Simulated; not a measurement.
**Habitual settings against a tight run: FeO (Fm-3m, 2 atoms in the cell)**

Self-consistent single point.

```
CELL_PARAMETERS angstrom
      0.00000     2.14912     2.14912
      2.14912     0.00000     2.14912
      2.14912     2.14912     0.00000
ATOMIC_POSITIONS crystal
  Fe 0.00000 0.00000 0.00000
  O  0.50000 0.50000 0.50000
```
Moments meant for the start (each program seeds them in its own way; μB, in the order of the atoms Fe O): 4.0 0.0.

Method: PBE (plane waves, PAW).

Base settings: basis.ecutwfc = 30.9 Ry; kpoints.mp_grid.grid = 9 9 9; hamiltonian.xc = pbe; hamiltonian.pseudopotentials = {kind: paw} (the program's default PAW files); magnetization.spin_polarized = true; scf.occupations.method = gaussian; scf.occupations.width = 0.0147 Ry.

Tight run (finer mesh or higher cutoff; not a proven limit): basis.ecutwfc: 30.9 Ry → 43.4 Ry; kpoints.mp_grid.grid: 9 9 9 → 13 13 13; scf.convergence.dr2_threshold: default (1e-07 eV) → 1e-09 eV. It gave Fermi level (on the code's own zero) 14.79 eV; pressure 1.49 GPa; size of the cell's spin moment 4.00 μB.

Quick runs, as changes from the base:
- A: the base itself
- B: basis.ecutwfc: 30.9 Ry → 15.4 Ry; kpoints.mp_grid.grid: 9 9 9 → 8 8 8; scf.occupations.method: gaussian → methfessel_paxton; scf.occupations.width: 0.0147 Ry → 0.02 Ry

Energies are extrapolated to zero smearing width, which holds to low order in the width alone.

The count of work is k-points × plane waves × bands × iterations; it is no time. 

Pressures in the table are the program's without its Pulay estimate, at a fixed set of plane waves; the tight run's value above holds the estimate.

The starting cell comes from a database of computed structures (which also holds hypothetical and non-ambient phases and stackings), without a prior relaxation at this level. Its lattice was rescaled by a random factor within 2.5 % of one. The runs are ferromagnetic, the only order a cell with one Fe atom can hold; real FeO is antiferromagnetic at low temperature, so this is not its ground state.

```
run  energy less tight (meV/atom)  pressure less tight (GPa)  count of work / tight
---  ----------------------------  -------------------------  ---------------------
A                             5.4                      -0.57                   0.23
B                          7561.0                    -539.69                  0.079
```

Among the runs at the tight run's level, the energy misses run from 5.4 to 7561.0 meV/atom.

Left out of this page: 2 runs of the series outside the window shown, repeating another row's setting, or not comparable; 2 runs of the series unsound by tests on forces, stress, charge or solver warnings.

Keys are those of the program.
